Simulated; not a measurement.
Cubic perovskite PbTiO₃ (cubic high-temperature phase), treated with PBE-D3(BJ) (plane waves, PAW).

Numerical settings: plane-wave cutoff 520 eV, 8×8×8 k mesh, Fermi–Dirac smearing 0.01 eV, no spin polarisation, scalar-relativistic PAW data made under PBE.

The cell is scaled about its equilibrium volume:

```
V (Å³/atom)  P (GPa)  direct gap at Γ (eV)  smallest gap on the k mesh (eV)
-----------  -------  --------------------  -------------------------------
11.501         12.86                 2.761                            1.539
11.746          8.10                 2.723                            1.575
11.991          3.83                 2.684                            1.606
12.235          0.00                 2.645                            1.633
12.480         -3.43                 2.604                            1.655
12.725         -6.51                 2.563                            1.674
12.970         -9.26                 2.521                            1.690
```

The fundamental gap (1.63 eV at the equilibrium volume, with added k points) lies elsewhere than Γ–Γ.

Note: the relaxation could not lower the start's symmetry, so the cell can be a saddle point above a distorted one.

Spin–orbit coupling is not included; with these elements it can move the gap by several tenths of an eV or more.
